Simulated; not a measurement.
An input (r2SCAN, PAW, 500 eV (no SOC)):

Input:
```yaml
crystal:
  lattice:
    - [0, 2.1981510413, 2.1981510413]
    - [2.1981510413, 0, 2.1981510413]
    - [2.1981510413, 2.1981510413, 0]
  atoms:
    - { symbol: N, position: [0, 0, 0] }
    - { symbol: Ta, position: [0.5, 0.5, 0.5] }
basis: { ecutwfc: 500, ecutrho_ratio: 4, xc_grid: 4, fft_grid_basis: typed }
kpoints: { mp_grid: { grid: [18, 18, 18] } }
hamiltonian:
  xc: r2scan
  dispersion: none
  pseudopotentials: { kind: paw }
scf: { occupations: { method: fermi_dirac, width: 0.05 }, convergence: { dr2_threshold: 0.0000000002 } }
output: { forces: true, stress: true }
checkpoint: { write: state.ck, write_every: 1000 }
```

Problem. Which symmetry and how many k-points will the program report, and about how many plane waves at Γ?

Solution. Space group Fm-3m (ITA 225) with 48 operations, k-points 195 of 5832, and 537 plane waves at Γ.

Stability against distortions was not tested. All final runs are without spin polarisation. The cell was made from TaC by this change: C → N. This is not the structure that TaN has at room temperature and ambient pressure.
